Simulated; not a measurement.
**A computed series for Os: response to strain**

Consider Os in the hcp (Mg type) structure (space group P6_3/mmc, No. 194; a = 2.729 Å, c = 4.309 Å; relaxed with 0.1 eV smearing). Axes: x lies along a and z along c of the hexagonal cell.

Strains are applied to the cell and any free atomic positions relax.

Computed with an electronic-structure code, PBEsol, PAW, cutoff 420 eV, no spin-orbit coupling.

Candidates:
(a) uniaxial strain ε_zz = −1.50 %
(b) uniaxial strain ε_zz = −2.00 %
(c) uniaxial strain ε_zz = +0.50 %
(d) uniaxial strain ε_zz = −1.00 %

Notes on the quantities. energy relative to the base: free energy F.

Order them by energy relative to the base, highest first.

(b) uniaxial strain ε_zz = −2.00 % (+16 meV/atom), (a) uniaxial strain ε_zz = −1.50 % (+8.9 meV/atom), (d) uniaxial strain ε_zz = −1.00 % (+3.9 meV/atom), (c) uniaxial strain ε_zz = +0.50 % (+0.9 meV/atom)

No phonon test of stability was made. The final runs are not spin-polarised.
